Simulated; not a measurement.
Consider a 32-atom cell of (Si,Ge) started in the diamond structure, site fractions Si 0.625, Ge 0.375, short-range order -0.53 in the first shell of the mixed sites (0 is random, a negative value favours unlike neighbours), space group Cm at the end. Its start:

```yaml
crystal:
  lattice:
    - [-5.57667, 5.57669, 5.57667]
    - [5.57699, -5.57694, 5.57724]
    - [5.57692, 5.57719, -5.57692]
  atoms:
    - { symbol: Si, position: [0.99823, 0.25231, 0.74773] }
    - { symbol: Ge, position: [0.00012, 0.49933, 0.50059] }
    - { symbol: Ge, position: [0.00017, 0.75138, 0.25191] }
    - { symbol: Si, position: [0.25407, 0.00000, 0.74862] }
    - { symbol: Ge, position: [0.99935, 0.00000, 0.00300] }
    - { symbol: Ge, position: [0.24879, 0.24862, 0.50054] }
    - { symbol: Ge, position: [0.25122, 0.50154, 0.25073] }
    - { symbol: Ge, position: [0.50003, 0.75046, 0.74921] }
    - { symbol: Ge, position: [0.25168, 0.75103, 0.00096] }
    - { symbol: Si, position: [0.50165, 0.00000, 0.50022] }
    - { symbol: Ge, position: [0.50065, 0.24897, 0.24993] }
    - { symbol: Ge, position: [0.74969, 0.49846, 0.74919] }
    - { symbol: Ge, position: [0.50080, 0.50067, 0.00126] }
    - { symbol: Si, position: [0.74592, 0.74769, 0.49542] }
    - { symbol: Si, position: [0.74970, 0.00000, 0.25243] }
    - { symbol: Ge, position: [0.74957, 0.24954, 0.99875] }
    - { symbol: Si, position: [0.24431, 0.49492, 0.99420] }
    - { symbol: Si, position: [0.25011, 0.75444, 0.74979] }
    - { symbol: Si, position: [0.25609, 0.00000, 0.50386] }
    - { symbol: Si, position: [0.49567, 0.24556, 0.99535] }
    - { symbol: Si, position: [0.25120, 0.25112, 0.25190] }
    - { symbol: Si, position: [0.49987, 0.50016, 0.75002] }
    - { symbol: Si, position: [0.50415, 0.75430, 0.49956] }
    - { symbol: Si, position: [0.74896, 0.00000, 0.00654] }
    - { symbol: Si, position: [0.50454, 0.00000, 0.25517] }
    - { symbol: Si, position: [0.74985, 0.24570, 0.74526] }
    - { symbol: Si, position: [0.74939, 0.50508, 0.49928] }
    - { symbol: Si, position: [0.00007, 0.74888, 0.00077] }
    - { symbol: Si, position: [0.74918, 0.75357, 0.25340] }
    - { symbol: Ge, position: [0.99964, 0.00000, 0.74472] }
    - { symbol: Si, position: [0.99562, 0.24643, 0.49983] }
    - { symbol: Si, position: [0.99971, 0.49984, 0.24986] }
```

The mixing enthalpy is taken against the end members in the diamond type, relaxed in the same cell and mesh.

Method: PBE (plane waves to 420 eV, PAW). No spin–orbit coupling; PBE gaps are too small against experiment. Its k-point mesh 3×3×3, Fermi–Dirac width 0.01 eV.

```json
[
 {"end member": "Si", "weight": "0.625", "volume per atom (Å³)": "20.46", "PBE gap (eV)": "0.61"},
 {"end member": "Ge", "weight": "0.375", "volume per atom (Å³)": "23.89", "PBE gap (eV)": "0.00"}
]
```

### Question
Predict the alloy's volume, bond lengths, mixing enthalpy and gap.

### Answer
- volume per atom: 21.56 Å³
- Ge–Si bonds: 2.423 Å on average, from 2.410 to 2.435 (46)
- Si–Si bonds: 2.374 Å on average, from 2.368 to 2.383 (17)
- Ge–Ge bonds: 2.482 Å on average, from 2.482 to 2.482 (1)
- mixing enthalpy per site of the mixed sublattice: 19 meV
- departure of the mean lattice parameter from Vegard's line: -0.2 %
- PBE gap over the mesh and listed points off it: 0.59 eV
